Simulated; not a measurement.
Start of a relaxation of (Si)1/(Ge)5 zinc blende (110) superlattice on Si:

```
CELL_PARAMETERS angstrom
      3.86904     0.00000     0.00000
      0.00000     5.46735     0.00000
      0.00000     0.00000    12.47890
ATOMIC_POSITIONS crystal
  Si 0.00000 0.00000 0.00000
  Si 0.50000 0.25000 0.00000
  Ge 0.50000 0.50000 0.16201
  Ge 0.00000 0.75000 0.16201
  Ge 0.00000 0.00000 0.33100
  Ge 0.50000 0.25000 0.33100
  Ge 0.50000 0.50000 0.50000
  Ge 0.00000 0.75000 0.50000
  Ge 0.00000 0.00000 0.66899
  Ge 0.50000 0.25000 0.66899
  Ge 0.50000 0.50000 0.83799
  Ge 0.00000 0.75000 0.83799
```

Level of theory: PBE (plane waves to 420 eV, PAW). No spin–orbit coupling. Its k-point mesh 8×6×3, Fermi–Dirac width 0.01 eV.

Held fixed: cell quantities a, b, angles; free forces relaxed under 0.02 eV/Å.

Q: What does it relax into, and how much energy is released?

A: The energy falls by 0.206 eV, and the end has space group Pmma, which the start had and the run cannot lower.

```
CELL_PARAMETERS angstrom
      3.86904     0.00000     0.00000
      0.00000     5.46735     0.00000
      0.00000     0.00000    12.39596
ATOMIC_POSITIONS crystal
  Si 0.00000 0.00475 0.00000
  Si 0.50000 0.24525 0.00000
  Ge 0.50000 0.49211 0.16101
  Ge 0.00000 0.75789 0.16101
  Ge 0.00000 0.99279 0.33073
  Ge 0.50000 0.25721 0.33073
  Ge 0.50000 0.49283 0.50000
  Ge 0.00000 0.75717 0.50000
  Ge 0.00000 0.99279 0.66927
  Ge 0.50000 0.25721 0.66927
  Ge 0.50000 0.49211 0.83899
  Ge 0.00000 0.75789 0.83899
```
